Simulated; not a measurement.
KNbO₃ (Pm-3m), PBE, rigid bands: Condition of this run: functional PBE, cell relaxed with it. band gap 1.53 eV, N_c = 7.07e19 cm⁻³ and N_v = 5.77e20 cm⁻³ at 300 K, conductivity masses of 0.441 mₑ (electrons) and 2.07 mₑ (holes). Take k_BT = 0.02585 eV.

**Question.** A film of it is 3 nm thick. Estimate the confinement energies in an infinite well.

**Answer.** ħ²π²/(2m t²) = 0.376 eV·nm²/(m/mₑ × t²) gives 94.7 meV for electrons and 20.2 meV for holes, so the gap would widen to about 1.64 eV. Finite barriers and nonparabolic bands lower this, and with several valleys or bands the heaviest mass along the normal sets the lowest level, not this average.

**Question.** What thermal injection velocity √(2k_BT/πm) limits a ballistic channel?

**Answer.** 8.10e6 cm/s for electrons and 3.74e6 cm/s for holes, a ratio of √(m_h/m_e) = 2.17, for dilute carriers.

**Question.** Find the intrinsic carrier density and the intrinsic Fermi level.

**Answer.** n_i = √(N_c N_v) exp(−E_g/2k_BT) = 2.02e20 × exp(−29.59) = 2.8e7 cm⁻³. The level lies (k_BT/2) ln(N_v/N_c) = 27 meV from mid-gap (positive towards the conduction band). Each 0.1 eV added to the gap lowers n_i by a factor of 6.9.

Rigid, parabolic bands with the computed gap; masses take one relaxation time for all states. Spin-orbit coupling is left out; where it splits the top of the valence band, N_v and the p-type Seebeck coefficient come out somewhat high without it.

KNbO3 (Pm-3m): a high-temperature phase held by its symmetry.
